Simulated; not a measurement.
Sc on the Li site in ferroelectric LiNbO3: one set of geometries, relaxed with PBE, evaluated (PAW, plane waves to 420 eV, 500 eV under r2SCAN) with PBE, r2SCAN.

Cell and caveats: 120-site cell; 2×2×2 Γ-centred k-points; start: the Li site; charged states image-corrected; not converged in cell size; flagged in the runs: a host whose relaxation on this sampling wasn't shown to rest, a strain field that reaches the edge of the cell.

```
quantity                                       PBE  r2SCAN
--------------------------------------------  ----  ------
host gap (eV)                                 3.53    3.94
ε(+2/+1) above the VBM (eV)                   3.29    3.67
largest moment on one atom at charge +1 (μB)  0.13    0.15
```

PBE narrows the gap by 0.41 eV against r2SCAN, the highest level run, and puts the level shown 0.38 eV lower above the valence-band maximum (from the rounded values). At charge +1 no atom carries more than 0.15 μB, so the added electron is spread over many atoms, much as in a conduction-band state. The level therefore follows the conduction-band edge in this cell, and its depth below that edge isn't evidence of a deep level on Sc: the image correction assumes a localised charge.

The program is a first-principles code.
